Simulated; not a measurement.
The parent structure is BP in the zinc blende structure (space group F-43m, No. 216).

```
BP
1.0
    0.00000     2.26010     2.26010
    2.26010     0.00000     2.26010
    2.26010     2.26010     0.00000
B P
1 1
Cartesian
  0.00000   0.00000   0.00000
  1.13005   1.13005   1.13005
```

Cartesian axes are those of the cell as printed.

Method: PBEsol, no spin-orbit coupling.

Strains are applied to the cell and any free atomic positions relax.

One change was made to it. Results:

```json
[
 {"quantity": "band gap", "base": "1.11 eV", "after": "0.94 eV"},
 {"quantity": "energy relative to the base (free energy F)", "base": "0 meV/atom", "after": "+3.5 meV/atom"},
 {"quantity": "smallest direct gap", "base": "3.38 eV", "after": "3.09 eV"}
]
```

Question: Name the change that was made.
A) tensor shear ε_xy = +0.29 %
B) tensor shear ε_xy = +0.86 %
C) tensor shear ε_xy = +1.14 %

Answer: C, tensor shear ε_xy = +1.14 %. For comparison, the band gap in the other runs: tensor shear ε_xy = +0.86 % gives 1.00 eV; tensor shear ε_xy = +0.29 % gives 1.10 eV.

Stability against distortions was not tested.
